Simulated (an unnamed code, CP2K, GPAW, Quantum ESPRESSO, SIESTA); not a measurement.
# WS2 (P1, 6 atoms in the cell) computed with different codes at matched settings

Self-consistent single point, at a second geometry (lattice scaled by 0.98). First geometry:

```xyz
6
Lattice="3.1842 0.0000 0.0000 -1.5921 2.7576 0.0000 0.0000 0.0000 12.9783" Properties=species:S:1:pos:R:3 pbc="T T T"
W     -0.0001     1.8282     3.2295
W      1.5917     0.9344     9.7414
S      0.0070     1.8416     8.2006
S      1.5978     0.9308     4.7927
S      1.5915     0.9078     1.6737
S     -0.0115     1.8300    11.2969
```

Shared settings, as the unnamed code writes them: kpoints.mp_grid.grid = 6 6 2; scf.occupations.method = fixed. Potentials and cutoffs stand in the table.

| code | model | ΔF from the first geometry (meV/atom) | pressure (GPa) | largest force (eV/Å) | gap on the mesh (eV) | cutoff |
|---|---|---|---|---|---|---|
| CP2K | PBE, GPW, DZVP-MOLOPT-PBE-GTH basis, GTH-PBE potentials (POTENTIAL_UZH) | 50.3 | 12.95 | 1.826 | 1.183 | grid 500 Ry |
| GPAW | PBE, GPAW PAW datasets PBE (gpaw-data 1.0.1) | 53.5 | 13.32 | 1.848 | 1.186 | 550 eV |
| unnamed code | PBE, default PAW files | 52.7 | 13.24 | 1.823 | 1.186 | 420 eV |
| Quantum ESPRESSO | PBE, SSSP 1.1.2 efficiency (PBE) pseudopotentials | 54.3 | 12.48 | 1.868 | 1.189 | 40 Ry |
| SIESTA | GGA PBE, numerical atomic orbitals DZP, PseudoDojo PBE standard norm-conserving potentials (rewritten from UPF to PSML) | 59.7 | 14.50 | 2.206 | 1.225 | grid 350 Ry |

For Quantum ESPRESSO (by 1.0 GPa) the energy change implies a higher mean pressure, against the two pressures, than for the other programs: a sign of finite-basis (Pulay) stress.

Size of the force on each atom (eV/Å): Sizes of forces hide their directions.

```
code                 W1     W2     S3     S4     S5     S6
----------------  -----  -----  -----  -----  -----  -----
CP2K              0.294  0.530  1.826  1.366  1.460  1.564
GPAW              0.293  0.529  1.848  1.390  1.486  1.587
unnamed           0.291  0.527  1.823  1.367  1.463  1.564
Quantum ESPRESSO  0.293  0.530  1.868  1.409  1.506  1.607
SIESTA            0.293  0.528  2.206  1.735  1.822  1.926
```

Gaps are read on the mesh.

On the unnamed code's run: spin-orbit coupling is off.

The spread over the programs that give each value: ΔF from the first geometry within 9.4 meV/atom; pressure within 2.02 GPa; largest force within 0.383 eV/Å; gap on the mesh within 0.042 eV.

CP2K and SIESTA use small atom-centred bases, whose incompleteness enters pressures, forces and empty levels differently from a plane-wave cutoff. The unnamed code's pressure is given at a fixed set of plane waves, as the other plane-wave codes print theirs; with its correction for the finite basis it is 13.28 GPa. In the pressure, SIESTA (by 1.25) lies more than 1 GPa from the median of the plane-wave programs. In the force vectors, SIESTA (by 0.359) lies more than 0.08 eV/Å from the median of the plane-wave programs.

The starting cell comes from a database of computed structures (which also holds hypothetical and non-ambient phases and stackings), without a prior relaxation at this level. Its atoms were displaced at random from the sites of space group no. 194. For this run, on top of that: lattice scaled by 0.98.

Keys are those of the unnamed code.
